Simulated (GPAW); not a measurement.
# GPAW run on AlCr2C (P6_3/mmc, 8 atoms in the cell): self-consistent single point

Method of the run: PBE, GPAW PAW datasets PBE (gpaw-data 1.0.1) (plane waves; GPAW 25.7.0).

The input file:

```python
from ase import Atoms
from ase.units import GPa
from gpaw import GPAW

atoms = Atoms(['Al', 'Al', 'Cr', 'Cr', 'Cr', 'Cr', 'C', 'C'],
              cell=[[2.825100, 0.000000, 0.000000],
                    [-1.412550, 2.446608, 0.000000],
                    [0.000000, 0.000000, 12.601370]],
              scaled_positions=[[0.666667, 0.333333, 0.250000],
                                [0.333333, 0.666667, 0.750000],
                                [0.333333, 0.666667, 0.414940],
                                [0.666667, 0.333333, 0.585060],
                                [0.666667, 0.333333, 0.914940],
                                [0.333333, 0.666667, 0.085060],
                                [0.000000, 0.000000, 0.500000],
                                [0.000000, 0.000000, 0.000000]],
              pbc=True)

calc = GPAW(mode={'name': 'pw', 'ecut': 950},
            xc='PBE',
            kpts={'size': (9, 9, 2), 'gamma': True},
            occupations={'name': 'fermi-dirac', 'width': 0.136},
            nbands=-16,
            convergence={'density': 1e-05, 'energy': 1e-05},
            symmetry={'symmorphic': False, 'tolerance': 0.0005},
            maxiter=100)

atoms.calc = calc

energy = atoms.get_potential_energy()
print('Energy (eV):', round(energy, 6))
forces = atoms.get_forces()
print('Forces (eV/Ang):')
print(forces.round(5))
stress = atoms.get_stress()
print('Stress (GPa, Voigt):', (stress / GPa).round(4))
```

Output, abridged:

```
Input parameters:
  convergence: {density: 1e-05,
                energy: 1e-05}
  kpts: {gamma: True,
         size: (9, 9, 2)}
  maxiter: 100
  mode: {ecut: 950,
         name: pw}
  nbands: -16
  occupations: {name: fermi-dirac,
                width: 0.136}
  symmetry: {symmorphic: False,
             tolerance: 0.0005}
  xc: PBE

species:
  Al:
    name: Aluminium
    Z: 13.0
    valence: 3
    core: 10
    charge: 0.0
    file: Al.PBE.gz

    # Using partial waves for Al as LCAO basis

  Cr:
    name: Chromium
    Z: 24.0
    valence: 6
    core: 18
    charge: 0.0
    file: Cr.PBE.gz

    # Using partial waves for Cr as LCAO basis

  C:
    name: Carbon
    Z: 6.0
    valence: 4
    core: 2
    charge: 0.0
    file: C.PBE.gz

    # Using partial waves for C as LCAO basis

Reference energy: -129591.612560  # eV

Spin-paired calculation

Convergence criteria:
 Maximum [total energy] change in last 3 cyles: 1e-05 eV / valence electron
 Maximum integral of absolute [dens]ity change: 1e-05 electrons / valence electron
 Maximum integral of absolute [eigenst]ate change: 4e-08 eV^2 / valence electron
 Maximum number of scf [iter]ations: 100

Symmetries present (total): 24
Symmetries with fractional translations: 12
162 k-points: 9 x 9 x 2 Monkhorst-Pack grid + [0.000000,0.000000,1/4]
24 k-points in the irreducible part of the Brillouin zone
       k-points in crystal coordinates                weights
   0:     0.00000000    0.00000000    0.00000000          1/162
   1:     0.00000000    0.00000000    0.50000000          1/162
   2:     0.11111111    0.00000000    0.00000000          6/162
   [... 7 lines left out ...]
          ...
  23:     0.44444444    0.44444444    0.50000000          6/162

Wave functions: Plane wave expansion
  Cutoff energy: 950.000 eV
  Number of coefficients (min, max): 5750, 5832
  Pulay-stress correction: 0.000000 eV/Ang^3 (de/decut=0.000000)

Occupation numbers: Fermi-Dirac:
  width: 0.1360  # eV

Eigensolver

Densities:
  Coarse grid: 21*21*90 grid
  Fine grid: 42*42*180 grid
  Total Charge: 0.000000

Density mixing:
  Method: separate
  Backend: pulay
  Linear mixing parameter: 0.05
  old densities: 5
  Damping of long wavelength oscillations: 50

Hamiltonian:
  XC and Coulomb potentials evaluated on a 42*42*180 grid
  External potential:
    NoExternalPotential

XC parameters: PBE with 2 nearest neighbor stencil

Number of atoms: 8
Number of atomic orbitals: 52
Number of bands in calculation: 35
Number of valence electrons: 38
Bands to converge: occupied

Density initialized from atomic densities
  35 bands from LCAO basis set

Atomic positions and initial magnetic moments

Positions:
   0 Al     1.412551    0.815535    3.150342    ( 0.0000,  0.0000,  0.0000)
   1 Al    -0.000001    1.631073    9.451027    ( 0.0000,  0.0000,  0.0000)
   2 Cr    -0.000001    1.631073    5.228812    ( 0.0000,  0.0000,  0.0000)
   3 Cr     1.412551    0.815535    7.372558    ( 0.0000,  0.0000,  0.0000)
   4 Cr     1.412551    0.815535   11.529497    ( 0.0000,  0.0000,  0.0000)
   5 Cr    -0.000001    1.631073    1.071873    ( 0.0000,  0.0000,  0.0000)
   6 C      0.000000    0.000000    6.300685    ( 0.0000,  0.0000,  0.0000)
   7 C      0.000000    0.000000    0.000000    ( 0.0000,  0.0000,  0.0000)

Unit cell:
           periodic     x           y           z      points  spacing
  1. axis:    yes    2.825100    0.000000    0.000000    21     0.1165
  2. axis:    yes   -1.412550    2.446608    0.000000    21     0.1165
  3. axis:    yes    0.000000    0.000000   12.601370    90     0.1400

  Lengths:   2.825100   2.825100  12.601370
  Angles:   90.000000  90.000000 120.000004

Effective grid spacing dv^(1/3) = 0.1300

     iter     time        total  log10-change:
                         energy   eigst   dens
iter:   1 --:--:--   -81.326979
iter:   2 --:--:--   -75.312798   -0.67  -0.71
iter:   3 --:--:--   -65.318672   +0.24  -0.78
iter:   4 --:--:--   -65.673311   -1.13  -1.22
iter:   5 --:--:--   -65.535685   -1.91  -1.15
iter:   6 --:--:--   -64.833989   -1.32  -1.17
   [... 2 lines left out ...]
iter:   9 --:--:--   -64.745679   -2.11  -1.82
iter:  10 --:--:--   -64.743362   -2.77  -2.08
iter:  11 --:--:--   -64.738313   -2.76  -2.25
iter:  12 --:--:--   -64.737857   -3.69  -2.80
iter:  13 --:--:--   -64.737768   -4.07  -2.85
iter:  14 --:--:--   -64.737727c  -4.43  -2.88
iter:  15 --:--:--   -64.737308   -4.61  -2.96
iter:  16 --:--:--   -64.737260   -5.15  -3.12
iter:  17 --:--:--   -64.737300c  -5.28  -3.17
iter:  18 --:--:--   -64.737222c  -5.38  -3.37
iter:  19 --:--:--   -64.737204c  -5.70  -3.48
iter:  20 --:--:--   -64.737231c  -5.53  -3.57
iter:  21 --:--:--   -64.737227c  -6.19  -3.94
iter:  22 --:--:--   -64.737221c  -6.28  -3.96
iter:  23 --:--:--   -64.737229c  -6.35  -4.04
iter:  24 --:--:--   -64.737220c  -7.02  -4.24
iter:  25 --:--:--   -64.737219c  -7.66c -4.55
iter:  26 --:--:--   -64.737226c  -7.30  -4.58
iter:  27 --:--:--   -64.737223c  -7.80c -4.68
iter:  28 --:--:--   -64.737222c  -8.50c -5.47c

Converged after 28 iterations.

Dipole moment: (0.000000, -0.000000, 0.000000) |e|*Ang

Energy contributions relative to reference atoms: (reference = -129591.612560)

Kinetic:        -25.741310
Potential:       +8.232510
External:        +0.000000
XC:             -48.132027
Entropy (-ST):   -0.418122
Local:           +1.112665
SIC:             +0.000000
--------------------------
Free energy:    -64.946284
Extrapolated:   -64.737222

Showing only first 2 kpts
 Kpt  Band  Eigenvalues  Occupancy
  0    17      9.25321    1.99906
  0    18     10.08707    1.64485
  0    19     10.08721    1.64456
  0    20     10.11801    1.57347

  1    17      9.24557    1.99911
  1    18     10.10212    1.61138
  1    19     10.10212    1.61137
  1    20     10.10226    1.61106

Fermi level: 10.29554

No gap
No difference between direct/indirect transitions
Energy (eV): -64.737222

Forces in eV/Ang:
  0 Al    0.00000   -0.00000   -0.00000
  1 Al   -0.00000   -0.00000    0.00000
  2 Cr   -0.00000   -0.00000   -0.29718
  3 Cr   -0.00000    0.00000    0.29718
  4 Cr   -0.00000    0.00000   -0.29718
  5 Cr    0.00000   -0.00000    0.29718
  6 C     0.00000    0.00000    0.00000
  7 C     0.00000    0.00000    0.00000

Stress tensor:
    -0.042060     0.000000     0.000000
     0.000000    -0.042060     0.000000
     0.000000     0.000000    -0.046349
Stress (GPa, Voigt): [-6.7388 -6.7388 -7.426   0.      0.      0.    ]
```

The run converged in 28 iterations. GPAW prints stress with tension positive.

The starting cell comes from a database of computed structures (which also holds hypothetical and non-ambient phases and stackings), without a prior relaxation at this level. Spin polarisation is off.

Cost on one core of a shared machine: roughly 2 min.
